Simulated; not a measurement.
# LaAlO3: response to strain

The parent structure is LaAlO3 (space group R-3c, No. 167; a = 5.4131 Å, c = 13.1935 Å (hexagonal axes)). Axes: x lies along a and z along c of the hexagonal cell.

Strains are applied to the cell and any free atomic positions relax; under biaxial strain the out-of-plane vector relaxes too.

The values are results of plane-wave PAW DFT at the PBE level (unnamed code 420 eV), no spin-orbit coupling, not measurements.

Candidates:
(a) isotropic strain −3.97 %
(b) isotropic strain +0.34 %
(c) strain tensor (xx, yy, zz, yz, xz, xy) = (−2.56, +0.03, +0.38, −1.06, +0.57, +1.22) %
(d) biaxial strain −4.59 %, plane normal [001], relaxed out of plane

Base values:

The band gap comes out as 4.02 eV.

Order them by band gap, lowest first.

(d) biaxial strain −4.59 %, plane normal [001], relaxed out of plane (3.45 eV), (a) isotropic strain −3.97 % (3.79 eV), (c) strain tensor (xx, yy, zz, yz, xz, xy) = (−2.56, +0.03, +0.38, −1.06, +0.57, +1.22) % (3.88 eV), (b) isotropic strain +0.34 % (4.04 eV)

Stability against distortions was not tested.
